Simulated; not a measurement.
Substrate model: Si(100) surface of dimers buckled in the p(2x2) pattern, one row of 4 dimers, 5 layers, bottom layer H-capped and fixed; cell 7.7 x 15.3 Å; about 6 Å thick over the host's atoms, 24 atoms held; the lower dihydride is canted and the layers over it are shifted sideways by a few tenths of an Å, alike in all states. Method: PBE-D3(BJ) (plane waves to 420 eV, PAW). Sampling: 2x1x1 k points. The slab states were run without spin polarisation. Results hold for this slab, coverage and mesh. All energies are electronic energies at 0 K, without vibrations. Each state was relaxed from one prepared geometry.

One BCl3 a cell is brought to Si(100) with buckled dimers. Relaxed result near the molecule:

```
atom     x (Å)   y (Å)   z (Å)
------  ------  ------  ------
Si(28)   1.649   8.344   7.560
Si(29)   1.747  12.155   7.598
B(a0)    1.013   8.268   9.461
Cl(a1)   2.119   8.345  10.809
Cl(a2)  -0.710   8.084   9.756
Cl(a3)   0.797  12.019   9.472
```

Question: What is the energy change on arrival against the free BCl3 and the slab before, and how much of it is dispersion?

Answer: -1.86 eV (negative: bound); the D3 term gives -0.40 eV of it. Bonds to the surface: Si(28)-B(a0) 2.01 Å, Si(29)-Cl(a3) 2.11 Å. The B(a0)-Cl(a3) bond is broken in this state, which was set up dissociated, with BCl2 and Cl on Si atoms of neighbouring dimers, so this is the energy of dissociative adsorption, not of an intact BCl3 on the surface.
